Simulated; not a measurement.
PbI2 (R-3m, No. 166), treated with LDA (plane waves, PAW).

Run with plane-wave cutoff 520 eV, 10×10×10 k mesh, Fermi–Dirac smearing 0.01 eV, scalar-relativistic PAW data made under PBE.

Cell (relaxed at this level):

```yaml
crystal:
  lattice:
    - [2.23260, 1.28899, 6.86829]
    - [-2.23260, 1.28899, 6.86829]
    - [0.00000, -2.57798, 6.86829]
  atoms:
    - { symbol: Pb, position: [0.00000, 0.00000, 0.00000] }
    - { symbol: I, position: [0.24286, 0.24286, 0.24286] }
    - { symbol: I, position: [0.75714, 0.75714, 0.75714] }
```

**Question.** Estimate the band gap, direct gap at Γ and bulk modulus that the calculation returns.

**Answer.** 
* **band gap**: 1.94 eV (on the SCF k mesh)
* **direct gap at Γ**: 3.22 eV
* **bulk modulus**: 16.0 GPa

Note: the bulk modulus is −V dP/dV from two relaxed cells at ±2 % in volume; the volume lies 6 % below that of the published cell.

Spin–orbit coupling is not included; with these elements it can move the gap by several tenths of an eV or more.

Computing time: around 110 core-seconds (rough).

The program is a code for electronic structure.
